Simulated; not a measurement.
Phonon-limited resistivity of LuIr2 (Fd-3m) against temperature in μΩ·cm, PBEsol, DFPT electron-phonon coupling, linearised Boltzmann equation, harmonic crystal at a fixed cell.

| T | ρ |
|---|---|
| 50 K | 7.4 |
| 77 K | 16.3 |
| 100 K | ? |
| 150 K | ? |
| 200 K | 52 |
| 250 K | 65 |
| 273 K | 70 |
| 300 K | 77 |
| 350 K | 88 |
| 400 K | 99 |

What belongs in the gaps?


- 100 K, ρ: 24
- 150 K, ρ: 39

A metal at this level (no band gap). Only scattering by harmonic phonons is included (no impurities, grain boundaries, electron-electron scattering or thermal expansion). Spin-orbit coupling is left out, which matters with elements this heavy. Values near or above 100 μΩ·cm, or paths under about 2 nm, lie near resistivity saturation, where the Boltzmann equation overshoots. Halving the electron mesh (20x20x20) moves the resistivity by up to 3 %. Smearing 0.20 eV; phonons on a 3x3x3 q mesh, which this run doesn't test and which matters most at low temperature.

Formula and space group known from diffraction (Crystallography Open Database), not checked to be the room-temperature form: LuIr2 (Fd-3m).
